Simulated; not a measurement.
We consider LiAlO2 (R-3m, No. 166, 4 atoms in the cell; start mp-8001; a measured phase of this formula has another space group), described by HSE06 (PAW).

Run with plane-wave cutoff 500 eV, 8×8×8 k mesh, gaussian smearing 0.02 eV, scalar-relativistic PAW data made under PBE.

Cell (relaxed at this level):

```xyz
4
Lattice="1.3962 0.8061 4.7222 -1.3962 0.8061 4.7222 0.0000 -1.6121 4.7222" Properties=species:S:1:pos:R:3 pbc="T T T"
Li     0.0000     0.0000     0.0000
Al     0.0000     0.0000     7.0832
O      0.0000     0.0000     3.3768
O      0.0000     0.0000    10.7897
```

Question: Give the computed band gap.

Answer: 
- band gap: 8.51 eV (on the SCF k mesh)

Note: the relaxation could not lower the start's symmetry, so the cell can be a saddle point above a distorted one.

Computed values are for the static lattice.

A start named mp-… is a Materials Project structure, which need not be a measured phase.
